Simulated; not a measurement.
```
CELL_PARAMETERS angstrom
      1.55788     0.89944     5.78553
     -1.55788     0.89944     5.78553
      0.00000    -1.79888     5.78553
ATOMIC_POSITIONS crystal
  Mo 0.99973 0.99973 0.99973
  S  0.42298 0.42298 0.42298
  S  0.24330 0.24330 0.24330
```

All values below come from PBEsol+D3BJ, rigid bands (plane waves, PAW, scalar-relativistic). How the cell was made: cell and atoms relaxed with PBEsol+d3bj.

### Question
Predict the electron conductivity mass (n e² τ/σ) at 300 K, by direction if it differs.

### Answer
0.66 (x), 0.66 (y), 0.44 (z) mₑ.

### Question
And the band gap?

### Answer
0.50 eV at this level; semilocal functionals usually fall short of the measured gap.

Rigid bands, one relaxation time for all states, no polarons. Spin-orbit coupling is left out. Geometry: cell and atoms relaxed with PBEsol+D3(BJ).

MoS2 (R3m) is not the form stable at room temperature and pressure; it is a metastable, high-pressure, high- or low-temperature or hypothetical form. PBEsol with a dispersion correction tends to overbind, so the cell can be several per cent short, in bad cases over ten, which usually narrows a gap: MoS2 (R3m).
